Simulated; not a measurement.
A 49-atom cell of C interstitial in Mo2N (I4_1/amd), charge 0, off equilibrium (a step of a relaxation). Computed with PBE, PAW (plane waves to 420 eV). 4×4×5 shifted k-points, no spin polarisation. The relaxation began from host sites. No random moves were made, so the site's symmetry is held. Other starts of this defect can end lower.

```
49
Lattice="8.508 0.000 0.000 0.000 8.508 0.000 0.000 0.000 8.026" Properties=species:S:1:pos:R:3 pbc="T T T"
Mo     0.000     0.000     1.948
Mo     0.000     0.000     6.122
Mo     0.000     2.086     0.091
Mo     0.000     2.125     3.934
Mo     2.131     0.000     4.117
Mo     2.052     0.000     7.955
Mo     2.100     2.132     2.102
Mo     2.122     2.154     5.925
N      0.000     0.000     4.037
N      0.000     2.127     6.025
N      2.118     0.000     2.030
N      2.117     2.137     0.000
Mo     0.000     4.254     1.916
Mo     0.000     4.254     6.110
Mo     0.000     6.421     0.091
Mo     0.000     6.383     3.934
Mo     2.129     4.254     4.092
Mo     2.167     4.254     7.936
Mo     2.100     6.376     2.102
Mo     2.122     6.354     5.925
N      0.000     4.254     4.013
N      0.000     6.381     6.025
N      2.127     4.254     2.001
N      2.117     6.371     0.000
Mo     4.254     0.000     1.987
Mo     4.254     0.000     6.040
Mo     4.254     2.202     0.072
Mo     4.254     2.123     3.909
Mo     6.377     0.000     4.117
Mo     6.456     0.000     7.955
Mo     6.408     2.132     2.102
Mo     6.386     2.154     5.925
N      4.254     0.000     4.013
N      4.254     2.136     5.997
N      6.390     0.000     2.030
N      6.391     2.137     0.000
Mo     4.254     4.254     1.904
Mo     4.254     4.254     6.078
Mo     4.254     6.306     0.072
Mo     4.254     6.385     3.909
Mo     6.379     4.254     4.092
Mo     6.340     4.254     7.936
Mo     6.408     6.376     2.102
Mo     6.386     6.354     5.925
N      4.254     4.254     3.990
N      4.254     6.372     5.997
N      6.381     4.254     2.001
N      6.391     6.371     0.000
C      4.254     0.000     0.000
```

Problem. Which atoms (counted from 1) feel the largest forces, and how much energy is released by the end of this relaxation?

Solution. 
| atom | Fx | Fy | Fz | size (eV/Å) |
|---|---|---|---|---|
| Mo25 | 0.00 | 0.00 | 0.72 | 0.72 |
| Mo26 | 0.00 | 0.00 | -0.72 | 0.72 |
| Mo6 | -0.65 | 0.00 | -0.07 | 0.66 |
| Mo30 | 0.65 | 0.00 | -0.07 | 0.66 |
| Mo27 | 0.00 | 0.65 | 0.07 | 0.66 |
| Mo39 | 0.00 | -0.65 | 0.07 | 0.66 |
Relaxation lowers the energy by 0.16 eV.
